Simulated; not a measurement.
For SiO2 (Pbcn, No. 60, the dense high-pressure seifertite structure; cell taken from a computed entry), LDA (PAW) gives:

* **high-frequency dielectric constant**: 3.50
* **Voigt–Reuss–Hill shear modulus**: 234 GPa

**Question.** What does r²SCAN (plane waves, PAW) give for the same quantities?

**Answer.** 
- high-frequency dielectric constant: 3.32 (falls by 5.1 %)
- Voigt–Reuss–Hill shear modulus: 237 GPa (rises by 1.3 %)

Changes are worked out from the printed values.

Unless a cell is named, each level is at its own relaxed cell (LDA 7.52, r²SCAN 7.65 Å³/atom).

Caveats: the relaxation kept the start's symmetry; phonons at the sampled wavevectors show no imaginary modes (LDA, r²SCAN). The program's density-functional and Hartree–Fock values are scalar-relativistic unless marked +SOC, with PAW data made under PBE.
